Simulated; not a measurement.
A user runs the unnamed code on Lu2CdO4 (Fd-3m, 14 atoms in the cell) and asks whether the run is sound. The aim is a self-consistent single point with DFT, PBE, plane waves, default PAW files.

Cell that was meant: a = 6.3798 Å, b = 6.3798 Å, c = 6.3798 Å, α = 60.00°, β = 60.00°, γ = 60.00°.

Part of the input:

Unnamed-code input:
```yaml
  xc: pbe
  pseudopotentials: { kind: paw }
scf:
  occupations: { method: gaussian, width: 0.05 Ry }
output:
  forces: true
  eigenvalues: true
```

Output, abridged:

```
WARN basis.ecutwfc = 420 eV, the default
WARN dft: RAYON_NUM_THREADS=1 ignored (pool sized by the plan → 1); use --threads N
   [... lines left out ...]
Symmetry: 48 space group operations
Space group: Fd-3m (ITA 227), of the structure as read, at distance tolerance 5.7e-5 Å
k-points: 8 of 64
Initial density: superposition of atomic densities (neutral atoms: chi_scale 0, normalization atom), corrected by the library's trained network
Initial wavefunctions: pseudopotential atomic-orbital guess
Eigensolver: davidson
Functional: x = pbe(κ = 0.804, μ = 0.2195149727645171), c = pbe(β = 0.06672455060314922)
SCF iter   1: F=—  HF=-79995.403268 eV  |F-HF|=—  |Δ(HF+E_count)|=         —  Δρ=2.64e-3  dr2=1.50e-2  ethr=1.77e-3  ⟨swp⟩=5.8  Hψ=4019  notcnv=0
all-band conjugate gradients solve this SCF's bands
preconditioner: auto → Resta (q_TF=auto, 2.739 Å⁻¹)
SCF iter   2: F=—  HF=-79995.394278 eV  |F-HF|=—  |Δ(HF+E_count)|=   8.99e-3  Δρ=1.47e-3  dr2=5.59e-3  ethr=7.96e-6  ⟨swp⟩=3.0  Hψ=2029  notcnv=0  defer=4
   [... lines left out ...]
SCF iter   7: F=—  HF=-79995.393063 eV  |F-HF|=—  |Δ(HF+E_count)|=   5.03e-7  Δρ=1.79e-5  dr2=6.43e-7  ethr=2.18e-9  ⟨swp⟩=2.0  Hψ=1543  notcnv=0  defer=4
SCF iter   8: F=—  HF=-79995.393063 eV  |F-HF|=—  |Δ(HF+E_count)|=   3.77e-7  Δρ=7.58e-6  dr2=1.07e-7  ethr=3.42e-10  ⟨swp⟩=2.9  Hψ=1584  notcnv=0  defer=4
SCF iter   9: F=-79995.393063 eV  HF=-79995.393063 eV  |F-HF|=1.75e-9  |Δ(HF+E_count)|=   9.26e-9  Δρ=1.58e-6  dr2=5.29e-9  ethr=5.32e-11  ⟨swp⟩=13.0  Hψ=6143  notcnv=0
SCF 1 converged in 9 iterations: F = -79995.393063 eV  dr2 = 5.29e-9
Free energy (F): -79995.393063 eV
Internal energy: -79995.389337 eV  (E = F + TS)
E sigma→0 (E₀):  -79995.391200 eV
Entropy (-TS):   -0.003726 eV (-0.266 meV/atom)
Fermi energy:    14.153233 eV
--- Forces (eV/Å), atoms counted from 1 ---
  atom   1  Lu     0.00000000     0.00000000    -0.00000000
  atom   2  Lu    -0.00000000     0.00000000     0.00000000
  atom   3  Lu    -0.00000000     0.00000000     0.00000000
  atom   4  Lu     0.00000000     0.00000000     0.00000000
  atom   5  Cd    -0.00000000     0.00000000     0.00000000
  atom   6  Cd     0.00000000    -0.00000000     0.00000000
  atom   7  O      0.33804710     0.33804710     0.33804710
   [... lines left out ...]
  atom  14  O      0.33804710     0.33804710    -0.33804710
--- Stress (GPa, compression-positive) ---
       23.936742       0.000000       0.000000
       -0.000000      23.936742      -0.000000
        0.000000       0.000000      23.936742
  P = ⅓ Tr σ = 23.9367 GPa (239.367 kbar)
  The stress holds the Pulay correction. Without it, at fixed plane waves, as pw.x and ABINIT print it: P = 23.3007 GPa
```

Question: Can these results be used? Check the input.

Answer: Yes, the energy, forces and pressure can be used for this cell, though the smearing width of 0.05 Ry is needlessly large. In a metal or a small-gap solid such a width can spoil the free energy and its derivatives. Here the gap of 2.24 eV keeps the smearing term small (-0.266 meV/atom). A width small against the gap or band features is the safer choice. The run converged in 9 iterations, and against an input with narrow smearing the free energy stays essentially unchanged (within 1 meV/atom), the pressure stays at 23.94 GPa and the largest force moves little (0.587 to 0.586 eV/Å).

The input with narrow smearing differs as follows:
```diff
-  occupations: { method: gaussian, width: 0.05 Ry }
+  occupations: { method: fermi_dirac, width: 0.0073 Ry }
```

With that input, the run converged in 8 iterations: free energy E − TS (on the zero of these files) -79995.3926 eV; gap on the k-point mesh 2.24 eV; pressure 23.94 GPa; largest force (vector length) 0.587 eV/Å (DFT, PBE, plane waves, default PAW files).

On both inputs: the starting cell was generated: these elements placed on a structure prototype, without a prior relaxation; it need not be a known phase or ordering of this composition. Spin-orbit coupling is off. With a pressure of about 24 GPa the cell is away from its equilibrium volume at this level. The unnamed code's pressure includes its estimate of the finite-basis (Pulay) stress. Without the estimate both runs give 23.30 GPa.
